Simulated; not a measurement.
## What B on a In site, symmetric start does to InN

Take a 16-atom supercell of InN in the zinc blende structure (space group F-43m, No. 216; a = 4.999 Å) at its relaxed geometry as the base.

The change: a neutral B on a In site, symmetric start, atoms relaxed at fixed cell.

All numbers come from r2SCAN, no SOC. Γ-centred 4×4×4 mesh, Fermi–Dirac width 0.05 eV.

The pressure goes from zero to -11.8 GPa and the energy gained by relaxation comes out as 2.28 eV. The largest displacement of a host atom from its site in the perfect cell amounts to 0.38 Å and the mean distance from the defect site to its nearest host atoms falls by 0.72 bohr, from 4.09 bohr to 3.37 bohr.

In so small a cell the defect repeats every few ångströms: this is an ordered compound, not a dilute defect. The mesh was chosen for an insulator and is coarse for the gapless case. The defect started on the symmetric site and kept its symmetry, so it may sit on a saddle. All final runs are without spin polarisation. The defect cell is not spin-polarised. This is not the structure that InN has at room temperature and ambient pressure.
